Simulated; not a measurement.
Consider TaAs (space group I4_1md, No. 109).

```
CELL_PARAMETERS angstrom
     -1.73159     1.73159     5.86738
      1.73159    -1.73159     5.86738
      1.73159     1.73159    -5.86738
ATOMIC_POSITIONS crystal
  Ta 0.99912 0.99912 0.00000
  Ta 0.74912 0.24912 0.50000
  As 0.41688 0.41688 0.00000
  As 0.16688 0.66688 0.50000
```

Computed with PBE, PAW, 420 eV (no spin-orbit coupling), earlier PAW set.

For the base:

```
Property                           Result
-----------------------------  ----------
Shortest interatomic distance  4.955 bohr
```

It is then changed as follows: Cd takes the place of Ta on all its sites, then cell and atoms are relaxed.

Q: Estimate the effect on the shortest interatomic distance.

A: The shortest interatomic distance grows by 0.394 bohr to 5.349 bohr.

No phonon test of stability was made. As relaxed here, CdAs is a hypothetical phase, not in the database extracts checked. All final runs are without spin polarisation.
